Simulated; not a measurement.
# BaTiO3: response to strain

The parent structure is BaTiO$_{3}$ (space group P4mm, No. 99; a = 3.973 Å, c = 4.112 Å). Axes: x, y, z lie along a, b, c of the conventional cell.

Strains are applied to the cell and any free atomic positions relax.

Levels (PAW, earlier PAW set): r2SCAN (500 eV, scalar-relativistic without spin-orbit coupling); HSE06 (420 eV, no SOC).

Band gaps by level, all at the geometries relaxed with r2SCAN:

```tsv
case	r2SCAN	HSE06
base	2.23 eV	3.31 eV
uniaxial strain ε_xx = +0.86 %	2.22 eV	…
tensor shear ε_yz = +1.57 %	2.45 eV	…
```

Question: Some entries are withheld; estimate them.

Answer: 
- uniaxial strain ε_xx = +0.86 %, HSE06: 3.30 eV
- tensor shear ε_yz = +1.57 %, HSE06: 3.54 eV

Single points use the geometry relaxed with r2SCAN. HSE06 was sampled on its mesh, a few special points and the semilocal edge points, so its gap is an upper bound. No phonon test of stability was made. The final runs are not spin-polarised.
